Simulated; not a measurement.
The reference is ZnSe in the zinc blende structure (space group F-43m, No. 216).

```
CELL_PARAMETERS angstrom
      0.00000     2.86650     2.86650
      2.86650     0.00000     2.86650
      2.86650     2.86650     0.00000
ATOMIC_POSITIONS crystal
  Zn 0.00000 0.00000 0.00000
  Se 0.25000 0.25000 0.25000
```

Cartesian axes are those of the cell as printed.

Calculations: Kohn–Sham DFT with the PBE functional, run with PAW and 420 eV plane waves, spin-orbit coupling left out.

For the base:

* **Gap character**: direct at Γ
* **Band gap**: 1.15 eV
* **Electron mass**: 0.090 mₑ (at Γ)

One thing is altered: uniaxial strain ε_zz = −2.50 %, all other strain components held at zero, atoms relaxed at fixed cell.

How does this affect the gap character?

The gap character remains direct at Γ.

Predict the new band gap.

The band gap goes up by 0.04 eV to 1.19 eV.

What does the calculation give for the energy relative to the base after the change?

The energy rises by 3.7 meV/atom.

Predict the new electron mass.

The electron mass becomes 0.094 mₑ (at Γ) (base: 0.090 mₑ (at Γ)).

Effective masses come from finite differences of ±0.01 Å⁻¹. Whether these cells are dynamically stable was not tested. k-point labels follow each cell's own Brillouin zone.
